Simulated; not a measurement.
A periodic cell of Y (hcp) whose third vector is tilted, so that it holds one planar fault; atoms relaxed along the normal.

```
Y
1.0
    3.65298     0.00000     0.00000
    1.82649     6.52088     0.00000
    2.43532    -1.15306    13.83166
Y
10
Direct
  0.47812   0.96609   0.80826
  0.69857   0.29984   0.97727
  0.60052   0.76865   0.02273
  0.82097   0.10240   0.19174
  0.07592   0.56661   0.21116
  0.29432   0.90084   0.38289
  0.53833   0.36760   0.41679
  0.76075   0.70089   0.58321
  0.00477   0.16766   0.61711
  0.22316   0.50189   0.78884
```

k-points: Γ-centred 12×6×3 mesh; occupations: Fermi-Dirac, 0.10 eV; spin polarisation not allowed. No spin-orbit coupling.

### Question
By how much is the crystal slipped, and what fault energy does PBE run with an electronic-structure code give against the unslipped cell?

### Answer
On the pyramidal I {10-11} plane the upper crystal moved by 8/12 of 1/3<11-20>, a shift of (2.44, 0.00) Å; the fault energy is 310 mJ/m² at the held height of the stack.
